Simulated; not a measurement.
LaB6 (0 0 1) on rock-salt MgO (0 0 1) (film strained to the substrate, started from cuts of the bulks and a machine-learned relaxation; slabs Mg16O16 and La3B12, which can lie off the formulas)

A periodic stack without vacuum, LaB6 (0 0 1) on rock-salt MgO (0 0 1) (film strained to the substrate, started from cuts of the bulks and a machine-learned relaxation; slabs Mg16O16 and La3B12, which can lie off the formulas): substrate slab Mg16O16, film La3B12, surface cells [[0, -1], [2, 1]] and [[0, 1], [-1, 0]], film strained by +2.4 and +2.4 %, outermost planes MgO/MgO and La/La as cut, which need not be the usual terminations and can put a slab off its formula.

The start was prepared with a machine-learned potential, and the result is one local minimum, with the in-plane cell held and forces under 0.04 eV/Å; the film can end far from its bulk form.

Method: PBE (plane waves to 420 eV, PAW). Spin–orbit coupling is left out; the runs are not spin-polarised; PBE gaps are too small against experiment. Its k-point mesh 6×6×1, Fermi–Dirac width 0.05 eV.

```
Quantity                                                                                    Value
--------------------------------------------------------------------------------  ---------------
interface area                                                                            18.1 Å²
period                                                                                    28.67 Å
heights between the nearest atoms of the two slabs at the two interfaces          2.86 and 2.85 Å
La–Mg contacts across the interfaces within 1.22 times the sum of covalent radii   8, mean 3.72 Å
La–O contacts across the interfaces within 1.22 times the sum of covalent radii    2, mean 2.86 Å
hole barrier (PBE)                                                                        3.66 eV
electron barrier (PBE)                                                                    0.80 eV
```

```
CELL_PARAMETERS angstrom
      4.25355    -0.00007    -0.02399
     -0.00007     4.25356    -0.02365
     -1.93273     0.19641    28.67826
ATOMIC_POSITIONS crystal
  Mg 0.07623 0.98871 0.12349
  Mg 0.57609 0.48881 0.12315
  Mg 0.53922 0.98947 0.04849
  Mg 0.03931 0.48912 0.04849
  Mg 0.14947 0.98775 0.27164
  Mg 0.64945 0.48775 0.27161
  Mg 0.61279 0.98827 0.19743
  Mg 0.11278 0.48824 0.19743
  Mg 0.22286 0.98672 0.41999
  Mg 0.72279 0.48675 0.41998
  Mg 0.68613 0.98725 0.34578
  Mg 0.18613 0.48724 0.34581
  Mg 0.29681 0.98549 0.56893
  Mg 0.79619 0.48590 0.56890
  Mg 0.75949 0.98627 0.49395
  Mg 0.25948 0.48617 0.49426
  O  0.57609 0.98880 0.12317
  O  0.07609 0.48873 0.12316
  O  0.03581 0.98916 0.04164
  O  0.54112 0.48939 0.05227
  O  0.64947 0.98775 0.27161
  O  0.14946 0.48775 0.27160
  O  0.11274 0.98824 0.19732
  O  0.61286 0.48826 0.19757
  O  0.72289 0.98676 0.42008
  O  0.22272 0.48673 0.41982
  O  0.18615 0.98724 0.34578
  O  0.68614 0.48725 0.34579
  O  0.80005 0.98585 0.57570
  O  0.29436 0.48557 0.56513
  O  0.25953 0.98617 0.49422
  O  0.75942 0.48627 0.49423
  La 0.85337 0.98807 0.67533
  La 0.92016 0.98775 0.80868
  B  0.38393 0.18968 0.73577
  B  0.38394 0.78668 0.73577
  B  0.68251 0.48814 0.73577
  B  0.08552 0.48813 0.73578
  B  0.40571 0.48782 0.77978
  B  0.36164 0.48871 0.69016
  La 0.98607 0.98735 0.94206
  B  0.45610 0.18882 0.88159
  B  0.45611 0.78582 0.88159
  B  0.75461 0.48735 0.88159
  B  0.15761 0.48734 0.88159
  B  0.47844 0.48677 0.92720
  B  0.43444 0.48768 0.83758
```
